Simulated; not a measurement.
```yaml
crystal:
  lattice:
    - [3.86904, 0.00000, 0.00000]
    - [0.00000, 5.46735, 0.00000]
    - [0.00000, 0.00000, 19.48830]
  atoms:
    - { symbol: Ga, position: [0.00000, 0.00591, 0.00343] }
    - { symbol: P, position: [0.50000, 0.25194, 0.99929] }
    - { symbol: Ga, position: [0.50000, 0.49207, 0.10056] }
    - { symbol: P, position: [0.00000, 0.74392, 0.10058] }
    - { symbol: Ga, position: [0.00000, 0.99374, 0.20083] }
    - { symbol: P, position: [0.50000, 0.24522, 0.20113] }
    - { symbol: Ga, position: [0.50000, 0.49371, 0.30133] }
    - { symbol: P, position: [0.00000, 0.74499, 0.30104] }
    - { symbol: Ga, position: [0.00000, 0.99371, 0.40126] }
    - { symbol: P, position: [0.50000, 0.24499, 0.40155] }
    - { symbol: Ga, position: [0.50000, 0.49374, 0.50176] }
    - { symbol: P, position: [0.00000, 0.74522, 0.50146] }
    - { symbol: Ga, position: [0.00000, 0.99207, 0.60203] }
    - { symbol: P, position: [0.50000, 0.24392, 0.60201] }
    - { symbol: Ga, position: [0.50000, 0.50591, 0.69915] }
    - { symbol: P, position: [0.00000, 0.75194, 0.70330] }
    - { symbol: Zn, position: [0.00000, 0.01110, 0.79939] }
    - { symbol: S, position: [0.50000, 0.26739, 0.80150] }
    - { symbol: Zn, position: [0.50000, 0.51110, 0.90319] }
    - { symbol: S, position: [0.00000, 0.76739, 0.90109] }
```

All values below come from PBE (plane waves to 420 eV, PAW). No spin–orbit coupling; PBE gaps are too small against experiment. Its k-point mesh 6×5×2, Fermi–Dirac width 0.01 eV.

This cell holds two materials in layers. Name them, and give its gap.

A (110) superlattice of 8 layers of GaP and 2 of ZnS (both in the zinc blende type), in-plane lattice that of Si; the cell holds Ga8P8Zn2S2.
The strain of bulk GaP held on this lattice, in plane and along the normal comes out as -0.63 and -0.70 %, then +0.36 %. The strain of bulk ZnS held on this lattice, in plane and along the normal is +0.52 and +0.44 %, then -0.33 %. The PBE gap of the superlattice over the mesh and listed points off it is 1.55 eV.
